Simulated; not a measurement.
Registries of TaSe2 on WTe2 (WTe2 trigonal-prismatic (1H), a metastable form; TaSe2 trigonal-prismatic (1H); layers strained to one cell); energies are over the lowest registry tried, which need not be among these:

A. parallel, shifted by (1/3,2/3); facing Se over the empty hexagon centre of WTe2, Ta over Te
B. parallel, no shift; facing Se atop Te
C. parallel, shifted by (2/3,1/3); facing Se over W, Ta over the empty hexagon centre of WTe2
D. antiparallel, shifted by (2/3,1/3); facing Se over the empty hexagon centre of WTe2, Ta over W
E. antiparallel, no shift; facing Se over W, Ta over Te

All values below come from PBE+D3(BJ) (plane waves to 420 eV, PAW). Scalar-relativistic, without spin–orbit coupling; the runs are not spin-polarised; with elements this heavy spin–orbit coupling can move band edges by tenths of an eV. A dipole correction is on.

### Question
Order them by energy over the lowest registry, lowest first.

### Answer
C (0.0 meV/Å²), E (0.9 meV/Å²), A (1.7 meV/Å²), D (2.2 meV/Å²), B (13.7 meV/Å²)
